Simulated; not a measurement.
The parent structure is SrO in the rock salt structure (space group Fm-3m, No. 225; a = 5.195 Å). Axes: x, y, z lie along the cube axes.

All numbers come from PBE/PAW, no spin-orbit coupling.

For the base:

| Item | Result |
|---|---|
| Shortest interatomic distance | 2.597 Å |

Modification: the cell is stretched by 1.00 % along z with no lateral relaxation; the atoms relax in the strained cell.

What happens to the energy relative to the base, stress and shortest interatomic distance?

The energy increases by 0.8 meV/atom; the stress (xx, yy, zz, yz, xz, xy; compression positive) amounts to (-0.45, -0.45, -1.49, 0.00, 0.00, 0.00) GPa; the shortest interatomic distance remains 2.597 Å.

No phonon test of stability was made.
